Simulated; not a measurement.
## Effect of pressure 0.7 GPa on LuNi2B2C

Start from LuNi2B2C (space group I4/mmm, No. 139; a = 3.426 Å, c = 10.479 Å; non-magnetic; a cell from a computed database, its experimental status unchecked).

Now apply this change: a hydrostatic pressure of 0.7 GPa.

Calculations: unnamed code, PBEsol, PAW, cutoff 420 eV, without spin-orbit coupling. Settings: 15×15×15 k-points, 0.05 eV Fermi–Dirac smearing.

```tsv
quantity	base	changed	shift
volume per atom	10.25 Å³	10.22 Å³	-0.03 Å³
density	8.80 g/cm³	8.83 g/cm³	+0.03 g/cm³
c/a ratio	3.059	3.059	+0.0006
band gap	zero	zero	–
```

Final structure:

```xyz
6
Lattice="-1.7110 1.7110 5.2346 1.7110 -1.7110 5.2346 1.7110 1.7110 -5.2346" Properties=species:S:1:pos:R:3 pbc="T T T"
Lu     0.0000     0.0000     0.0000
Ni     0.0000     1.7110     2.6173
Ni     1.7110     0.0000     2.6173
B      0.0000     0.0000     3.7470
B      0.0000     0.0000     6.7222
C      0.0000     0.0000     5.2346
```

Load acts through the strain it causes; cell and atoms are relaxed under it. Stability against distortions was not tested. Starting moments died away, wholly or in part, for the base; another magnetic solution may exist. All final runs are without spin polarisation. An odd electron count without spin: LuNi2B2C. LuNi2B2C has a high density of states at the Fermi level and may be magnetic at this level.
